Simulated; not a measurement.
Start of a relaxation of (Al,In)As alloy cell AlInAs2 (zinc blende start), prepared with a machine-learned potential:

```yaml
crystal:
  lattice:
    - [0.00551, 5.96199, 5.96199]
    - [5.96199, 0.00551, 5.96199]
    - [5.96199, 5.96199, 0.00551]
  atoms:
    - { symbol: In, position: [0.00276, 0.00276, 0.00276] }
    - { symbol: Al, position: [0.99745, 0.99745, 0.49745] }
    - { symbol: Al, position: [0.99745, 0.49745, 0.99745] }
    - { symbol: In, position: [0.00276, 0.50276, 0.50276] }
    - { symbol: Al, position: [0.49745, 0.99745, 0.99745] }
    - { symbol: In, position: [0.50276, 0.00276, 0.50276] }
    - { symbol: In, position: [0.50276, 0.50276, 0.00276] }
    - { symbol: Al, position: [0.49745, 0.49745, 0.49745] }
    - { symbol: As, position: [0.13203, 0.13203, 0.13203] }
    - { symbol: As, position: [0.11775, 0.11775, 0.61775] }
    - { symbol: As, position: [0.11775, 0.61775, 0.11775] }
    - { symbol: As, position: [0.13203, 0.63203, 0.63203] }
    - { symbol: As, position: [0.61775, 0.11775, 0.11775] }
    - { symbol: As, position: [0.63203, 0.13203, 0.63203] }
    - { symbol: As, position: [0.63203, 0.63203, 0.13203] }
    - { symbol: As, position: [0.61775, 0.61775, 0.61775] }
```

Calculation: PBE (plane waves to 420 eV, PAW). Scalar-relativistic, without spin–orbit coupling. Its k-point mesh 4×4×4, Fermi–Dirac width 0.01 eV.

Held fixed: nothing of the cell; free forces relaxed under 0.03 eV/Å.

Question: What does it relax into, and how much energy is released?

Answer: The energy falls by 0.119 eV, and the end has space group R3m, which the start had and the run cannot lower.

```yaml
crystal:
  lattice:
    - [0.01080, 5.95873, 5.95873]
    - [5.95873, 0.01080, 5.95873]
    - [5.95873, 5.95873, 0.01080]
  atoms:
    - { symbol: In, position: [0.00070, 0.00070, 0.00070] }
    - { symbol: Al, position: [0.99972, 0.99972, 0.49972] }
    - { symbol: Al, position: [0.99972, 0.49972, 0.99972] }
    - { symbol: In, position: [0.00070, 0.50070, 0.50070] }
    - { symbol: Al, position: [0.49972, 0.99972, 0.99972] }
    - { symbol: In, position: [0.50070, 0.00070, 0.50070] }
    - { symbol: In, position: [0.50070, 0.50070, 0.00070] }
    - { symbol: Al, position: [0.49972, 0.49972, 0.49972] }
    - { symbol: As, position: [0.13024, 0.13024, 0.13024] }
    - { symbol: As, position: [0.11935, 0.11935, 0.61935] }
    - { symbol: As, position: [0.11935, 0.61935, 0.11935] }
    - { symbol: As, position: [0.13024, 0.63024, 0.63024] }
    - { symbol: As, position: [0.61935, 0.11935, 0.11935] }
    - { symbol: As, position: [0.63024, 0.13024, 0.63024] }
    - { symbol: As, position: [0.63024, 0.63024, 0.13024] }
    - { symbol: As, position: [0.61935, 0.61935, 0.61935] }
```
